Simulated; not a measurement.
**Ge: response to strain and stress**

Consider Ge in the diamond structure (space group Fd-3m, No. 227; a = 5.700 Å). Axes: x, y, z lie along the cube axes.

Atoms relax in every strained cell; under biaxial strain the out-of-plane vector relaxes, under stress the whole cell.

Calculations: unnamed code, PBE-D3(BJ), PAW, cutoff 420 eV, no spin-orbit coupling.

Candidates:
(a) strain tensor (xx, yy, zz, yz, xz, xy) = (+1.54, +0.79, +1.73, +0.50, −0.14, +1.75) %
(b) biaxial strain +2.41 %, plane normal [110]
(c) tensor shear ε_yz = −1.12 %

Notes on the quantities. energy relative to the base: free energy F.

Problem. Order them by energy relative to the base, lowest first.

Solution. (c) tensor shear ε_yz = −1.12 % (+2.0 meV/atom), (b) biaxial strain +2.41 %, plane normal [110] (+11 meV/atom), (a) strain tensor (xx, yy, zz, yz, xz, xy) = (+1.54, +0.79, +1.73, +0.50, −0.14, +1.75) % (+12 meV/atom)

A biaxial case was relaxed in a doubled cell and then solved in the primitive one. Ge is a semiconductor, but PBE closes its gap here, so the runs treat it as a metal (10 × 10 × 10 k-mesh, 0.05 eV Fermi-Dirac smearing). (a) and (b) lie within about 1 meV/atom of each other, so their order is a close call; (c) is clearly lowest. Relaxations can't break the symmetry they start with, and stability was not tested. The base started in C2/m and relaxed to Fd-3m at this level.
